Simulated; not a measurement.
**Element substitutions in Ti**

The parent structure is Ti in the hcp (Mg type) structure (space group P6_3/mmc, No. 194; a = 2.936 Å, c = 4.637 Å).

Each row replaces one element on all its sites; cell and atoms are relaxed.

Method: r2SCAN, scalar-relativistic without spin-orbit coupling, earlier PAW set.

```json
[
 {"case": "base", "volume per atom": "17.31 Å³", "c/a ratio": "1.579"},
 {"case": "Ti → Si", "volume per atom": "…", "c/a ratio": "1.714"},
 {"case": "Ti → Mn", "volume per atom": "10.44 Å³", "c/a ratio": "…"},
 {"case": "Ti → Tl", "volume per atom": "…", "c/a ratio": "1.591"}
]
```

Complete the table.


- Ti → Si, volume per atom: 13.71 Å³
- Ti → Mn, c/a ratio: 1.623
- Ti → Tl, volume per atom: 30.07 Å³

No phonon test of stability was made. For Si and Mn in this form, whether it has been made was not checked. For Ti → Mn, moments seeded parallel were not kept, so its row is for non-magnetic Mn; an antiferromagnetic state, which could have another volume and c/a ratio, is not ruled out. All final runs are without spin polarisation. This is not the structure that Si has at room temperature and ambient pressure. This is not the structure that Mn has at room temperature and ambient pressure.
